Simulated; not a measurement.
A structure of TiSe2 on PtS2 (PtS2 octahedral (1T); TiSe2 octahedral (1T); layers strained to one cell) off equilibrium:

```
CELL_PARAMETERS angstrom
      3.54132     0.00000     0.00000
     -1.77066     3.06688     0.00000
      0.00000     0.00000    26.66000
ATOMIC_POSITIONS crystal
  S  0.66667 0.33333 0.33758
  Pt 0.00000 0.00000 0.38372
  S  0.33333 0.66667 0.42986
  Se 0.00000 0.00000 0.54614
  Ti 0.66667 0.33333 0.60428
  Se 0.33333 0.66667 0.66242
```

These are PBE (plane waves to 420 eV, PAW) values and carry that method's errors. Scalar-relativistic, without spin–orbit coupling; the runs are not spin-polarised. Its k-point mesh 15×15×1, Fermi–Dirac width 0.05 eV. A dipole correction is on.

**Question.** What forces act on the atoms (eV/Å, in the order given)?

**Answer.** 
| atom | Fx | Fy | Fz |
|---|---|---|---|
| S1 | 0.000 | 0.000 | -0.241 |
| Pt2 | 0.000 | 0.000 | -0.005 |
| S3 | 0.000 | 0.000 | 0.154 |
| Se4 | 0.000 | 0.000 | 0.111 |
| Ti5 | 0.000 | 0.000 | -0.030 |
| Se6 | 0.000 | 0.000 | 0.012 |
